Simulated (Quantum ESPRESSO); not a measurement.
Input and output of a self-consistent single point for a defect of Ba (1 atoms in the cell) (Quantum ESPRESSO).

Method of the run: PBE, PSlibrary ultrasoft (PBE) pseudopotentials (plane waves; Quantum ESPRESSO 7.5).

The change in words: 2 x 1 x 1 supercell, one Ba atom taken out, nothing relaxed; K_POINTS: automatic 9 9 9 0 0 0 → automatic 5 9 9 0 0 0. Reference geometry:
```yaml
crystal:
  lattice:
    - [2.49745, 2.49745, 2.49745]
    - [-2.49745, 2.49745, 2.49745]
    - [-2.49745, -2.49745, 2.49745]
  atoms:
    - { symbol: Ba, position: [0.00000, 0.00000, 0.00000] }
```

Reference input (self-consistent single point, DFT, PBE, plane waves, PSlibrary ultrasoft (PBE) pseudopotentials): ecutwfc = 45 Ry; ecutrho = 270 Ry; occupations = smearing; smearing = gaussian; degauss = 0.0073499 Ry; potentials = {Ba: Ba.pbe-spn-rrkjus_psl.1.0.0.UPF}; K_POINTS = automatic 9 9 9 0 0 0; conv_thr = 1e-11 Ry; mixing_beta = 0.7. This run's input differs from it in these lines:

```diff
@@ -9,4 +9,3 @@
 &system
-  ibrav = 3
-  A = 4.9949000000
+  ibrav = 0
   nat = 1
@@ -26,5 +25,9 @@
 ATOMIC_POSITIONS crystal
-Ba    0.0000000000    0.0000000000    0.0000000000
+Ba    0.5000000000    0.0000000000    0.0000000000
 K_POINTS automatic
-9 9 9  0 0 0
+5 9 9  0 0 0
+CELL_PARAMETERS angstrom
+  -4.9949000000     4.9949000000     4.9949000000
+   2.4974500000    -2.4974500000     2.4974500000
+   2.4974500000     2.4974500000    -2.4974500000
```

Log, with long lists cut:

```
     Self-consistent Calculation

     iteration #  1     ecut=    45.00 Ry     beta= 0.70

     Threshold (ethr) on eigenvalues was too large:
     Diagonalizing with lowered threshold

     total energy              =     -62.67409740 Ry
     estimated scf accuracy    <       0.06213605 Ry

     iteration #  2     ecut=    45.00 Ry     beta= 0.70

     total energy              =     -62.68631274 Ry
     estimated scf accuracy    <       0.02717976 Ry

     iteration #  3     ecut=    45.00 Ry     beta= 0.70

     total energy              =     -62.69018991 Ry
     estimated scf accuracy    <       0.00019275 Ry

   [... 7 blocks of this kind left out ...]

     iteration # 11     ecut=    45.00 Ry     beta= 0.70

     total energy              =     -62.69030814 Ry
     estimated scf accuracy    <          2.3E-11 Ry

     iteration # 12     ecut=    45.00 Ry     beta= 0.70
     End of self-consistent calculation

     Number of k-points >= 100: set verbosity='high' to print the bands.

     the Fermi energy is     2.0020 ev

!    total energy              =     -62.69030814 Ry
     estimated scf accuracy    <          3.9E-12 Ry
     smearing contrib. (-TS)   =      -0.00102300 Ry
     internal energy E=F+TS    =     -62.68928514 Ry

     convergence has been achieved in  12 iterations

     Forces acting on atoms (cartesian axes, Ry/au):

     atom    1 type  1   force =     0.00000000    0.00000000    0.00000000

     Total force =     0.000000     Total SCF correction =     0.000000

          total   stress  (Ry/bohr**3)                   (kbar)     P=       -2.99
  -0.00004632   0.00000000   0.00000000           -6.81        0.00        0.00
  -0.00000000  -0.00000733  -0.00003772           -0.00       -1.08       -5.55
   0.00000000  -0.00003772  -0.00000733            0.00       -5.55       -1.08

   JOB DONE.
```

The run converged in 12 iterations. Against the reference run the free energy goes up by 716 meV/atom. This is no vacancy formation energy: with one of the two atoms gone, every second (011) plane of the bcc crystal is missing, and what is left is a stack of widely spaced atomic layers, not an isolated vacancy. The full log also holds: “c_bands:  1 eigenvalues not converged”.

The starting cell has typed, rounded lattice constants, without a prior relaxation at this level. Its lattice was rescaled by up to half a per cent.

Cost on one core of a shared machine: roughly 60 s.
